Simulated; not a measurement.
**How far PBE and r2SCAN part for HfO2, pressure −1 GPa**

The reference is HfO₂ (space group Pca2_1, No. 29; a = 5.294 Å, b = 5.069 Å, c = 5.101 Å).

(Cell as relaxed with PBE.)

Levels (PAW): PBE (420 eV, without spin-orbit coupling); r2SCAN (500 eV, no spin-orbit coupling).

Each level relaxes its own structure.

| base | PBE | r2SCAN |
|---|---|---|
| volume per atom | 11.41 Å³ | 11.13 Å³ |
| band gap | 4.39 eV | 4.97 eV |

One thing is altered: hydrostatic tension (pressure −1 GPa).

```tsv
quantity	PBE	r2SCAN
valence-band top at Γ (three highest levels, from the VBM)	0.00, -0.07, -0.19 eV	0.00, -0.06, -0.19 eV
band gap	4.38 eV	4.96 eV
shortest interatomic distance	2.047 Å	2.034 Å
gap character	indirect, Γ → k = (0.200, 0.400, 0.400) in the run's primitive reciprocal basis	indirect, Γ → k = (0.200, 0.400, 0.400) in the run's primitive reciprocal basis
```

PBE's band gap lies 0.575 eV below r2SCAN's; PBE's shortest interatomic distance lies 0.013 Å above r2SCAN's (0.6 %); the two agree on the gap character. Band edges are read on a Γ-centred 5 × 5 × 5 mesh, which has no points on the zone boundary, so the k given is the lowest conduction-band point of that mesh and the true minimum may lie elsewhere. Neither level is exact; r2SCAN is the comparison here, not a measurement.

Spin-orbit coupling, missing from the scalar runs, can matter with Hf. Load acts through the strain it causes; cell and atoms are relaxed under it. Whether these cells are dynamically stable was not tested. This is not the structure that HfO2 has at room temperature and ambient pressure.
